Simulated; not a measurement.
The parent structure is Ba in the bcc (W type) structure (space group Im-3m, No. 229; relaxed with 0.1 eV smearing).

```
CELL_PARAMETERS angstrom
     -2.44095     2.44095     2.44095
      2.44095    -2.44095     2.44095
      2.44095     2.44095    -2.44095
ATOMIC_POSITIONS crystal
  Ba 0.00000 0.00000 0.00000
```

Cartesian axes are those of the cell as printed.

The values are results of an electronic-structure code, PBEsol, PAW, cutoff 420 eV, spin-orbit coupling left out, not measurements.

Now apply this change: an isotropic linear strain of −2.50 %, atoms relaxed at fixed cell.

### Question
Predict the stress tensor and what it implies for the stiffness.

### Answer
Stress of the strained cell less that of the base (GPa, compression positive):
```
    0.8     0.0     0.0
    0.0     0.8     0.0
    0.0     0.0     0.8
```

Then B = −ΔP/(ΔV/V₀) with ΔV/V₀ = -0.0731 gives secant stiffness values (nonlinear terms included at this strain): B ≈ 10 GPa.

As a check, the harmonic strain energy −½ V₀ Δσ:ε is 10 meV/atom; the computed energy rise is 9.9 meV/atom.

No phonon test of stability was made.
